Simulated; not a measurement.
Consider a 20-atom cell of (Sr,Ba)TiO3 started in the perovskite structure, site fractions Sr 0.250, Ba 0.750, short-range order -0.33 in the first shell of the mixed sites (0 is random, a negative value favours unlike neighbours), space group Pm at the end. Its start:

```
Ba3SrTi4O12
1.0
    4.03395     4.03689     0.00102
   -4.04173     4.04466    -0.00898
    0.01000    -0.00796     8.08874
Ba Sr Ti O
3 1 4 12
Direct
  0.99943   0.00929   0.99439
  0.99948   0.01044   0.49453
  0.49987   0.51060   0.99392
  0.49982   0.52130   0.49021
  0.50009   0.02165   0.24221
  0.49895   0.01988   0.73671
  0.00046   0.51961   0.24191
  0.99930   0.51833   0.73605
  0.50026   0.99526   0.00892
  0.49898   0.98775   0.50627
  0.00012   0.49536   0.00914
  0.00101   0.49361   0.50594
  0.24876   0.73752   0.25800
  0.24715   0.73764   0.74897
  0.74387   0.24289   0.25756
  0.74468   0.24051   0.74912
  0.25612   0.24292   0.25729
  0.25421   0.24040   0.74953
  0.75167   0.73748   0.25853
  0.75114   0.73682   0.74817
```

Methods: PBE (plane waves to 420 eV, PAW); HSE06 (plane waves to 420 eV, PAW). Geometries and values that name no level are of the first. Spin–orbit coupling is left out; the runs are not spin-polarised; PBE gaps are too small against experiment. Its k-point mesh 4×4×3, Fermi–Dirac width 0.01 eV. HSE06 ran on meshes of its own (3×3×2); its edges and gaps are taken over the mesh and over extra points off it, mostly where PBE has its edges.

Q: Predict the alloy's volume, bond lengths and gap.

A: The volume per atom is 13.11 Å³ and the Ba–O bonds is 2.861 Å on average, from 2.762 to 2.985 (36). The Ba–Ti bonds is 3.497 Å on average, from 3.406 to 3.611 (24) and the O–Ti bonds is 2.023 Å on average, from 1.863 to 2.201 (24). The O–Sr bonds is 2.835 Å on average, from 2.676 to 3.048 (12), the check of the structure type is not passed: over a tenth of the atoms count other neighbours than the ideal type within 1.2 times their shortest bond (scaled by covalent radii), so no mixing enthalpy is given and the PBE gap over the mesh and listed points off it is 2.52 eV. The HSE06 gap (3×3×2 mesh) is 3.98 eV.
